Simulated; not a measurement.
# Polytypes of Ge

Each stacking of close-packed layers was relaxed in full (another structure type may lie lower); h and c name layers with hexagonal and cubic neighbours, n counts the layers along c, and a is the in-plane lattice constant of the hexagonal setting, for cubic 3C too. The k-point meshes leave errors of the order of half a meV per atom in these differences.

Values marked by level come from PBE (plane waves to 420 eV, PAW); HSE06 (plane waves to 420 eV, PAW). Geometries and values that name no level are of the first. No spin–orbit coupling; PBE gaps are too small against experiment. The HSE06 gap of 3C is too small as well: it is taken at PBE's geometry, whose lattice is too long, and stretching germanium lowers its conduction band at Γ strongly. HSE06 ran on meshes of its own (6×6×6, 6×6×3); its edges and gaps are taken over the mesh and over extra points off it, mostly where PBE has its edges.

```json
[
 {"polytype (h, c layers)": "3C (c)", "hexagonality (%)": "0", "space group": "Fd-3m", "a (Å)": "4.073", "c/(n a)": "0.8165", "E − E(3C), PBE (meV/atom)": "0.0", "PBE gap (eV)": "0.00", "HSE06 gap (eV)": "0.31"},
 {"polytype (h, c layers)": "8H (hccchccc)", "hexagonality (%)": "25", "space group": "P6_3/mmc", "a (Å)": "4.069", "c/(n a)": "0.8183", "E − E(3C), PBE (meV/atom)": "+4.1", "PBE gap (eV)": "–", "HSE06 gap (eV)": "–"},
 {"polytype (h, c layers)": "5H (hccch)", "hexagonality (%)": "40", "space group": "P-3m1", "a (Å)": "4.067", "c/(n a)": "0.8195", "E − E(3C), PBE (meV/atom)": "+6.9", "PBE gap (eV)": "0.00", "HSE06 gap (eV)": "–"},
 {"polytype (h, c layers)": "4H (hchc)", "hexagonality (%)": "50", "space group": "P6_3/mmc", "a (Å)": "4.065", "c/(n a)": "0.8204", "E − E(3C), PBE (meV/atom)": "+8.4", "PBE gap (eV)": "–", "HSE06 gap (eV)": "–"},
 {"polytype (h, c layers)": "18R (hcchhh)", "hexagonality (%)": "67", "space group": "R-3m", "a (Å)": "4.063", "c/(n a)": "0.8219", "E − E(3C), PBE (meV/atom)": "+11.6", "PBE gap (eV)": "–", "HSE06 gap (eV)": "–"},
 {"polytype (h, c layers)": "8H (hchhhchh)", "hexagonality (%)": "75", "space group": "P6_3/mmc", "a (Å)": "4.062", "c/(n a)": "0.8225", "E − E(3C), PBE (meV/atom)": "+13.1", "PBE gap (eV)": "–", "HSE06 gap (eV)": "–"},
 {"polytype (h, c layers)": "2H (hh)", "hexagonality (%)": "100", "space group": "P6_3/mmc", "a (Å)": "4.058", "c/(n a)": "0.8245", "E − E(3C), PBE (meV/atom)": "+17.7", "PBE gap (eV)": "–", "HSE06 gap (eV)": "0.24"}
]
```
